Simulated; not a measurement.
Mg on the Li site in ferroelectric LiNbO3 (start: the Li site; 120-site cell, 2×2×2 Γ-centred sampling), O-rich (Δμ(Li) = -2.82 eV, Δμ(Mg) = -5.37 eV, bounded by Li2O2 (P6_3/mmc), rock-salt MgO; only phases computed here count, gases as isolated molecules at 0 K). Method: PBE, PAW (plane waves to 420 eV). In charge state +1 (not spin-polarised) the formation energy is -0.78 eV with the Fermi level at the valence-band maximum; take the Fermi level 2.30 eV above it, where this charge is the stable one. The crystal has 1.83 × 10^22 Li sites per cm³.

Problem. Estimate the equilibrium concentration at 900 K in the dilute limit, leaving out vibrational entropy and degeneracy.

Solution. E_f = -0.78 + (+1)(2.3) = 1.52 eV; kT = 0.0776 eV; c = N exp(−E_f / kT) = 1.83 × 10^22 × exp(−19.6) ≈ 6 × 10^13 cm^-3. An error of 0.2 eV in E_f moves this by a factor of 13.
